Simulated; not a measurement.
Starting geometry of a relaxation of a model of amorphous Hf18O37H2, as a machine-learned potential (CHGNet) left it. It is a model cell: composition and starting density were chosen by hand, and all elements were melted together.

```yaml
crystal:
  lattice:
    - [8.97223, 0.00000, 0.00000]
    - [0.00000, 8.97223, 0.00000]
    - [0.00000, 0.00000, 8.97223]
  atoms:
    - { symbol: Hf, position: [0.50843, 0.86760, 0.57641] }
    - { symbol: Hf, position: [0.37102, 0.20558, 0.79486] }
    - { symbol: Hf, position: [0.54886, 0.41604, 0.00421] }
    - { symbol: Hf, position: [0.77768, 0.40450, 0.70630] }
    - { symbol: Hf, position: [0.21477, 0.54287, 0.70256] }
    - { symbol: Hf, position: [0.93287, 0.73729, 0.56289] }
    - { symbol: Hf, position: [0.23037, 0.97058, 0.25336] }
    - { symbol: Hf, position: [0.67116, 0.53872, 0.33625] }
    - { symbol: Hf, position: [0.34070, 0.83698, 0.90103] }
    - { symbol: Hf, position: [0.31859, 0.64240, 0.36384] }
    - { symbol: Hf, position: [0.98306, 0.05323, 0.86403] }
    - { symbol: Hf, position: [0.89329, 0.22905, 0.16498] }
    - { symbol: Hf, position: [0.71471, 0.74214, 0.89235] }
    - { symbol: Hf, position: [0.93344, 0.80946, 0.17960] }
    - { symbol: Hf, position: [0.15230, 0.50521, 0.05794] }
    - { symbol: Hf, position: [0.87455, 0.07459, 0.49608] }
    - { symbol: Hf, position: [0.61381, 0.02520, 0.09027] }
    - { symbol: Hf, position: [0.20513, 0.30921, 0.43713] }
    - { symbol: O, position: [0.21816, 0.03098, 0.86696] }
    - { symbol: O, position: [0.73250, 0.68802, 0.67541] }
    - { symbol: O, position: [0.94159, 0.59365, 0.08767] }
    - { symbol: O, position: [0.38241, 0.72825, 0.70574] }
    - { symbol: O, position: [0.85266, 0.67161, 0.35996] }
    - { symbol: O, position: [0.73995, 0.51219, 0.91265] }
    - { symbol: O, position: [0.56893, 0.91677, 0.86591] }
    - { symbol: O, position: [0.42990, 0.06665, 0.64074] }
    - { symbol: O, position: [0.56667, 0.33706, 0.77859] }
    - { symbol: O, position: [0.18696, 0.45938, 0.27213] }
    - { symbol: O, position: [0.48241, 0.19720, 0.01725] }
    - { symbol: O, position: [0.71121, 0.94120, 0.53200] }
    - { symbol: O, position: [0.71211, 0.40416, 0.49881] }
    - { symbol: O, position: [0.70874, 0.81352, 0.12470] }
    - { symbol: O, position: [0.49706, 0.65968, 0.97245] }
    - { symbol: O, position: [0.99070, 0.24341, 0.37769] }
    - { symbol: O, position: [0.00177, 0.91744, 0.38197] }
    - { symbol: O, position: [0.31680, 0.41929, 0.91738] }
    - { symbol: O, position: [0.03704, 0.02449, 0.12238] }
    - { symbol: O, position: [0.30961, 0.16171, 0.32691] }
    - { symbol: O, position: [0.47061, 0.52291, 0.20650] }
    - { symbol: O, position: [0.88025, 0.20309, 0.69722] }
    - { symbol: O, position: [0.18345, 0.67343, 0.89675] }
    - { symbol: O, position: [0.03477, 0.31694, 0.01244] }
    - { symbol: O, position: [0.39839, 0.92314, 0.11185] }
    - { symbol: O, position: [0.97990, 0.93991, 0.66281] }
    - { symbol: O, position: [0.74553, 0.08609, 0.27135] }
    - { symbol: O, position: [0.16737, 0.73929, 0.19413] }
    - { symbol: O, position: [0.33511, 0.86969, 0.41942] }
    - { symbol: O, position: [0.91036, 0.84863, 0.92953] }
    - { symbol: O, position: [0.53779, 0.69150, 0.42421] }
    - { symbol: O, position: [0.72022, 0.37957, 0.16874] }
    - { symbol: O, position: [0.97912, 0.53358, 0.69250] }
    - { symbol: O, position: [0.79357, 0.12267, 0.98327] }
    - { symbol: O, position: [0.34544, 0.47409, 0.51545] }
    - { symbol: O, position: [0.20348, 0.30132, 0.67169] }
    - { symbol: O, position: [0.14426, 0.66748, 0.52216] }
    - { symbol: H, position: [0.48614, 0.65596, 0.08363] }
    - { symbol: H, position: [0.86086, 0.54131, 0.02816] }
```

Computed with PBE, scalar-relativistic without spin-orbit coupling (plane waves to 420 eV, PAW). Sampling: the zone centre alone; Fermi-Dirac width 0.02 eV; no spin polarisation. The cell may change its volume and shape.

Bonds are counted up to Hf-Hf 3.34 Å, Hf-O 2.60 Å, Hf-H 2.27 Å, O-O 1.58 Å, O-H 1.16 Å, H-H 0.90 Å. Two cations that share two anions don't count as bonded, nor two that share one unless they lie closer than Hf-Hf 3.25 Å.

### Question
What does the relaxation do?

### Answer
The energy falls by 23 meV/atom in 36 steps, and the largest force component goes from 0.43 to 0.023 eV/Å. The run converged. The volume changes by +2.3 %, to 738.9 Å³ (the energy change holds a step of up to some meV/atom where a fresh plane-wave basis is taken at the new cell). Stress components of up to 0.1 GPa stay. Mean coordination at one set of cut-offs (metal atoms count anions alone where O, N, F or Cl are present): Hf 6.06 to 6.11, O 3.00 to 3.03, H 1.00 to 1.00.

### Question
Which 6 atoms move most, and how (Å, apart from the cell's own change and a common shift)?

### Answer

```json
[
 {"atom": "O48", "dx": "0.04", "dy": "0.08", "dz": "-1.13"},
 {"atom": "O44", "dx": "0.19", "dy": "0.54", "dz": "-0.44"},
 {"atom": "Hf10", "dx": "-0.36", "dy": "-0.02", "dz": "0.58"},
 {"atom": "O32", "dx": "0.47", "dy": "0.17", "dz": "-0.41"},
 {"atom": "O35", "dx": "-0.62", "dy": "-0.08", "dz": "0.12"},
 {"atom": "O42", "dx": "0.39", "dy": "-0.06", "dz": "0.41"}
]
```
